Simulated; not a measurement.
Start of a relaxation of GaN-ML on MoS2 (MoS2 trigonal-prismatic (1H); with S of the lower layer towards Ga/N of the upper; GaN-ML a predicted or substrate-bound sheet, here free; layers strained to one cell):

```xyz
5
Lattice="3.1540 0.0000 0.0000 -1.5770 2.7314 0.0000 0.0000 0.0000 24.4700" Properties=species:S:1:pos:R:3 pbc="T T T"
S      1.5770     0.9105     9.0000
Mo     0.0000     1.8210    10.5600
S      1.5770     0.9105    12.1200
Ga     0.0000     1.8210    15.4700
N      0.0000     0.0000    15.4700
```

The numbers are results of PBE (plane waves to 420 eV, PAW), not measurements. No spin–orbit coupling; the runs are not spin-polarised. Its k-point mesh 12×12×1, Fermi–Dirac width 0.01 eV. A dipole correction is on.

Without a dispersion term the force test is met over a range of spacings. Held fixed: the whole cell; free forces relaxed under 0.012 eV/Å.

Problem. What does it relax into, and how much energy is released?

Solution. The energy falls by 0.016 eV, and the end has space group P3m1, which the start had and the run cannot lower; the largest move of an atom within the cell is 0.364 Å (N5).

```xyz
5
Lattice="3.1540 0.0000 0.0000 -1.5770 2.7314 0.0000 0.0000 0.0000 24.4700" Properties=species:S:1:pos:R:3 pbc="T T T"
S      1.5770     0.9105     8.7457
Mo     0.0000     1.8210    10.3188
S      1.5770     0.9105    11.8919
Ga     0.0000     1.8210    15.8292
N      0.0000     0.0000    15.8344
```
